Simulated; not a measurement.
The reference is Li in the bcc (W type) structure (space group Im-3m, No. 229; a = 3.476 Å).

The values are results of an electronic-structure code, r2SCAN, PAW, cutoff 500 eV, no SOC, earlier PAW set, not measurements.

One change was made to it. Results:

| quantity | base | after |
|---|---|---|
| density | 0.55 g/cm³ | 3.50 g/cm³ |
| shortest interatomic distance | 5.689 bohr | 8.297 bohr |

Question: What was done to the base?
(A) Li → Ba
(B) Li → H
(C) Li → Sr

Answer: A, Li → Ba. For comparison, the density in the other runs: Li → H gives 0.57 g/cm³; Li → Sr gives 2.61 g/cm³.

Whether these cells are dynamically stable was not tested. This is not the structure that Sr has at room temperature and ambient pressure. The H cell is a hypothetical atomic crystal: under those conditions hydrogen is a gas of H₂ molecules.
